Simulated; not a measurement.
The starting structures come from a database of crystals and need not be the phases stable at ambient conditions.

The first run of each system starts from parallel moments on all its atoms from V to Ni; any other order comes from its own run or couplings.

Given:

```xyz
3
Lattice="3.9661 0.0000 0.0000 -1.9830 3.4347 0.0000 0.0000 0.0000 6.6714" Properties=species:S:1:pos:R:3 pbc="T T T"
Fe     0.0000     0.0000     0.0000
I      0.0000     2.2898     1.6290
I      1.9830     1.1449     5.0423
```

Space group of this cell: P-3m1, CdI2 type. The cell was relaxed by PBE-D3(BJ); by PBEsol its mean pressure is -1.6 GPa.

Signs of the converged moments (0: under 0.4 μB), in the order of the atoms: + 0 0.

The collinear ferromagnetic order is imposed and was not compared with others. The moments are laid along axes of the conventional cell, in Cartesian components: c = (0.00, 0.00, 1.00); a = (1.00, 0.00, 0.00); a+2b = (0.00, 1.00, 0.00). Mesh 18×18×8, Fermi-Dirac width 0.05 eV; energies are free energies at that width, and shape anisotropy is left out.

Compute, with PBEsol with self-consistent spin-orbit coupling, the easy direction and the energies of the other directions.

Lowest: in the plane, a and a+2b alike within 0.02 meV. E(a) − E(c) = -0.25 meV a cell (-0.43 MJ/m³); E(a+2b) − E(c) = -0.25 meV a cell (-0.43 MJ/m³). This is the result of PBEsol without a Hubbard U for the imposed ferromagnetic order; real FeI2 is an antiferromagnet whose moments lie along c, so the easy direction found here is not the measured one.
